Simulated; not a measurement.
CsCl-type TiRu, treated with PBE (plane waves, PAW).

Settings: plane-wave cutoff 500 eV, no spin polarisation, scalar-relativistic PAW data made under PBE.

Computed at the level's own relaxed cell.

Question: What does this level give for the equilibrium volume per atom and lattice constant a?

Answer: 
* **equilibrium volume per atom**: 14.63 Å³/atom
* **lattice constant a**: 3.081 Å

Static lattice: no zero-point or thermal effects.
